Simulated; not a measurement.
Start of a relaxation of AlN-ML on WS2 (WS2 trigonal-prismatic (1H); facing atoms over hollows or bridges; AlN-ML a predicted or substrate-bound sheet, here free; layers strained to one cell):

```xyz
5
Lattice="3.1594 0.0000 0.0000 -1.5797 2.7361 0.0000 0.0000 0.0000 24.4900" Properties=species:S:1:pos:R:3 pbc="T T T"
S      1.5797     0.9120     9.0000
W      0.0000     1.8241    10.5700
S      1.5797     0.9120    12.1400
Al     0.0000     1.8241    15.4900
N      0.0000     0.0000    15.4900
```

All values below come from PBE+D3(BJ) (plane waves to 420 eV, PAW). Scalar-relativistic, without spin–orbit coupling. Its k-point mesh 12×12×1, Fermi–Dirac width 0.01 eV. A dipole correction is on.

Held fixed: the whole cell; free forces relaxed under 0.012 eV/Å.

Problem. What does it relax into, and how much energy is released?

Solution. The energy falls by 0.016 eV, and the end has space group P3m1, which the start had and the run cannot lower; the largest move of an atom within the cell is 0.184 Å (Al4).

```xyz
5
Lattice="3.1594 0.0000 0.0000 -1.5797 2.7361 0.0000 0.0000 0.0000 24.4900" Properties=species:S:1:pos:R:3 pbc="T T T"
S      1.5797     0.9120     9.1106
W      0.0000     1.8241    10.6872
S      1.5797     0.9120    12.2619
Al     0.0000     1.8241    15.3060
N      0.0000     0.0000    15.3243
```
